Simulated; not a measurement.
A structure of (AlN)6/(GaN)6 wurtzite (0001) superlattice on GaN -2.0% off equilibrium:

```xyz
24
Lattice="3.1538 0.0000 0.0000 -1.5769 2.7313 0.0000 0.0000 0.0000 30.9357" Properties=species:S:1:pos:R:3 pbc="T T T"
Al     0.0000     1.8208     0.0000
N      0.0000     1.8208     1.8780
Al     1.5769     0.9104     2.4974
N      1.5769     0.9104     4.3754
Al     0.0000     1.8208     4.9948
N      0.0000     1.8208     6.8728
Al     1.5769     0.9104     7.4922
N      1.5769     0.9104     9.3702
Al     0.0000     1.8208     9.9896
N      0.0000     1.8208    11.8676
Al     1.5769     0.9104    12.4870
N      1.5769     0.9104    14.3650
Ga     0.0000     1.8208    15.0243
N      0.0000     1.8208    17.0236
Ga     1.5769     0.9104    17.6829
N      1.5769     0.9104    19.6821
Ga     0.0000     1.8208    20.3414
N      0.0000     1.8208    22.3407
Ga     1.5769     0.9104    23.0000
N      1.5769     0.9104    24.9992
Ga     0.0000     1.8208    25.6586
N      0.0000     1.8208    27.6578
Ga     1.5769     0.9104    28.3171
N      1.5769     0.9104    30.3164
```

These are PBE (plane waves to 420 eV, PAW) values and carry that method's errors. Scalar-relativistic, without spin–orbit coupling. Its k-point mesh 9×9×1, Fermi–Dirac width 0.01 eV.

Q: What forces act on the atoms (eV/Å, in the order given), and what is the pressure?

A: 
| atom | Fx | Fy | Fz |
|---|---|---|---|
| Al1 | 0.000 | 0.000 | -0.795 |
| N2 | 0.000 | 0.000 | 0.599 |
| Al3 | 0.000 | 0.000 | -0.583 |
| N4 | 0.000 | 0.000 | 0.582 |
| Al5 | 0.000 | 0.000 | -0.582 |
| N6 | 0.000 | 0.000 | 0.581 |
| Al7 | 0.000 | 0.000 | -0.581 |
| N8 | 0.000 | 0.000 | 0.580 |
| Al9 | 0.000 | 0.000 | -0.581 |
| N10 | 0.000 | 0.000 | 0.591 |
| Al11 | 0.000 | 0.000 | -0.661 |
| N12 | 0.000 | 0.000 | 0.114 |
| Ga13 | 0.000 | 0.000 | 0.598 |
| N14 | 0.000 | 0.000 | -0.378 |
| Ga15 | 0.000 | 0.000 | 0.369 |
| N16 | 0.000 | 0.000 | -0.368 |
| Ga17 | 0.000 | 0.000 | 0.366 |
| N18 | 0.000 | 0.000 | -0.365 |
| Ga19 | 0.000 | 0.000 | 0.365 |
| N20 | 0.000 | 0.000 | -0.364 |
| Ga21 | 0.000 | 0.000 | 0.363 |
| N22 | 0.000 | 0.000 | -0.389 |
| Ga23 | 0.000 | 0.000 | 0.380 |
| N24 | 0.000 | 0.000 | 0.158 |

Pressure: 1.83 GPa.
